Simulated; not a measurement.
# LaB6 (0 0 1) on germanium (0 0 1) (film strained to the substrate, started from cuts of the bulks and a machine-learned relaxation; slabs Ge12 and La3B14, which can lie off the formulas)

A periodic stack without vacuum, LaB6 (0 0 1) on germanium (0 0 1) (film strained to the substrate, started from cuts of the bulks and a machine-learned relaxation; slabs Ge12 and La3B14, which can lie off the formulas): substrate slab Ge12, film La3B14, surface cells [[1, 0], [1, 1]] and [[0, 1], [-1, 0]], film strained by -2.0 and -2.0 %, outermost planes Ge/Ge and B/B as cut, which need not be the usual terminations and can put a slab off its formula.

The start was prepared with a machine-learned potential, and the result is one local minimum, with the in-plane cell held and forces under 0.04 eV/Å; the film can end far from its bulk form.

All values below come from PBE (plane waves to 420 eV, PAW). Scalar-relativistic, without spin–orbit coupling; the runs are not spin-polarised; PBE gaps are too small against experiment. Its k-point mesh 8×8×1, Fermi–Dirac width 0.05 eV.

```
Property                                                                                   Result
--------------------------------------------------------------------------------  ---------------
interface area                                                                            16.6 Å²
period                                                                                    28.35 Å
heights between the nearest atoms of the two slabs at the two interfaces          1.17 and 1.17 Å
Ge–La contacts across the interfaces within 1.22 times the sum of covalent radii   6, mean 3.28 Å
B–Ge contacts across the interfaces within 1.22 times the sum of covalent radii    4, mean 2.35 Å
```

```
CELL_PARAMETERS angstrom
      4.07294    -0.00006     0.00009
      0.00012     4.07191     0.09630
     -0.00204     1.36013    28.38952
ATOMIC_POSITIONS crystal
  Ge 0.09780 0.11260 0.07043
  Ge 0.59782 0.13880 0.01874
  Ge 0.59760 0.56074 0.17157
  Ge 0.09759 0.58716 0.12067
  Ge 0.09767 0.01049 0.27317
  Ge 0.59765 0.03530 0.22234
  Ge 0.59758 0.45943 0.37479
  Ge 0.09755 0.48503 0.32396
  Ge 0.09744 0.90897 0.47646
  Ge 0.59741 0.93417 0.42555
  Ge 0.59770 0.35838 0.57836
  Ge 0.09764 0.38397 0.52668
  La 0.09778 0.31972 0.65850
  B  0.59758 0.83884 0.61953
  B  0.59767 0.80948 0.67876
  La 0.09782 0.25016 0.79853
  B  0.59776 0.48744 0.72434
  B  0.59775 0.08646 0.72431
  B  0.89836 0.78628 0.72580
  B  0.29716 0.78627 0.72581
  B  0.59780 0.76450 0.76929
  B  0.59777 0.73530 0.82778
  La 0.09778 0.18013 0.93857
  B  0.59777 0.41356 0.87274
  B  0.59777 0.01248 0.87275
  B  0.89835 0.71385 0.87127
  B  0.29717 0.71386 0.87126
  B  0.59772 0.69030 0.91832
  B  0.59788 0.66002 0.97755
```
